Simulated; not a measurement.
The reference is GaN in the zinc blende structure (space group F-43m, No. 216).

```
CELL_PARAMETERS angstrom
      0.00000     2.24904     2.24904
      2.24904     0.00000     2.24904
      2.24904     2.24904     0.00000
ATOMIC_POSITIONS crystal
  Ga 0.00000 0.00000 0.00000
  N  0.25000 0.25000 0.25000
```

Cartesian axes are those of the cell as printed.

All numbers come from PBEsol (PAW; 420 eV plane waves; scalar-relativistic without spin-orbit coupling).

One thing is altered: the cell is stretched by 1.50 % along z with no lateral relaxation, atoms relaxed at fixed cell.

Problem. Predict the stress tensor and what it implies for the stiffness.

Solution. Stress of the strained cell less that of the base (GPa, compression positive):
```
  -2.09    0.00    0.00
   0.00   -2.09    0.00
   0.00    0.00   -4.01
```

Then −Δσ_ii/ε with ε = 0.0150 gives secant stiffness values (nonlinear terms included at this strain): C33 ≈ 267 GPa, C13 ≈ 139 GPa and C23 ≈ 139 GPa.

No phonon test of stability was made. This is not the structure that GaN has at room temperature and ambient pressure.
